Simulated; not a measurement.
Cubic perovskite RbCaF₃ (cubic form, which distorts at low temperature), treated with r²SCAN-D4 (PAW).

Run with plane-wave cutoff 560 eV, 8×8×8 k mesh, Fermi–Dirac smearing 0.01 eV, scalar-relativistic PAW data made under PBE.

Cell (relaxed at this level):

```
CELL_PARAMETERS angstrom
      4.44139     0.00000     0.00000
      0.00000     4.44139     0.00000
      0.00000     0.00000     4.44139
ATOMIC_POSITIONS crystal
  Rb 0.00000 0.00000 0.00000
  Ca 0.50000 0.50000 0.50000
  F  0.50000 0.00000 0.50000
  F  0.00000 0.50000 0.50000
  F  0.50000 0.50000 0.00000
```

What does this level give for the band gap and smallest direct gap on the k points sampled?


band gap: 7.47 eV
smallest direct gap on the k points sampled: 7.59 eV

Note: the relaxation could not lower the start's symmetry, so the cell can be a saddle point above a distorted one.

Spin–orbit coupling is not included.

The computed numbers hold no vibrational or temperature effects.

Computing time: about 70 core-seconds (a rough figure).
